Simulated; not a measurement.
System: antifluorite Be2C. Method: LC-ωPBE (plane waves, PAW).

Numerical settings: plane-wave cutoff 460 eV, 10×10×10 k mesh, Fermi–Dirac smearing 0.01 eV, scalar-relativistic PAW data made under PBE.

Cell (relaxed at this level):

```
Be2C
1.0
    0.00000     2.14472     2.14472
    2.14472     0.00000     2.14472
    2.14472     2.14472     0.00000
Be C
2 1
Direct
  0.25000   0.25000   0.25000
  0.75000   0.75000   0.75000
  0.00000   0.00000   0.00000
```

**Question.** Predict the bulk modulus, band gap, smallest direct gap on the k points sampled and pressure derivative B′ of the bulk modulus.

**Answer.** 
* **bulk modulus**: 223 GPa
* **band gap**: 6.52 eV (on the SCF k mesh) (indirect)
* **smallest direct gap on the k points sampled**: 9.93 eV
* **pressure derivative B′ of the bulk modulus**: 3.4

The computed numbers hold no vibrational or temperature effects.

Cost on a shared machine: about 5 core-minutes (a rough figure).

The program is a code for electronic structure.
